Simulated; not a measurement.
Consider interstitial Na in rutile SnO2, charge state +1. The step: a concerted move, in which Na travels most; the atom moves 1.61 Å along (0.00, 0.00, -0.50) of the unit cell; the moving atom starts with neighbours 2 O at 2.05, 4 O at 2.28; 2 Sn at 2.65 Å and ends with 2 O at 2.05, 4 O at 2.28; 2 Sn at 2.65 Å. A PBE band (plane-wave PAW, one k-point at (0.250, 0.250, 0.250), 72 host sites, 17 SCF runs with any check of the saddle's order, static, no finite-size correction) gives a forward barrier of 0.22 eV. The saddle point's order was not checked, and it lies on a symmetry element of the cell, where a band can be held. The charge state is imposed; whether it is stable for some Fermi level was not computed. Sites that were not tried may lie lower.

Single points at the band's start and saddle point can refine it. Rough cost of one point, in units of the band's mean SCF on the same machine:

| Level | Cost of one point |
|---|---|
| PBE, a 2×2×2 k-point mesh shifted by half a step | about 4 |
| r2SCAN at 500 eV, one k-point at (0.250, 0.250, 0.250) | under 2 |

Q: Which of these move the barrier by more than 0.1 eV, and how far does each move it?

A: Not one does. PBE, a 2×2×2 k-point mesh shifted by half a step: 0.00 eV; r2SCAN at 500 eV, one k-point at (0.250, 0.250, 0.250): 0.00 eV. Each functional is compared with PBE at the same k-points.

The program is a first-principles code.
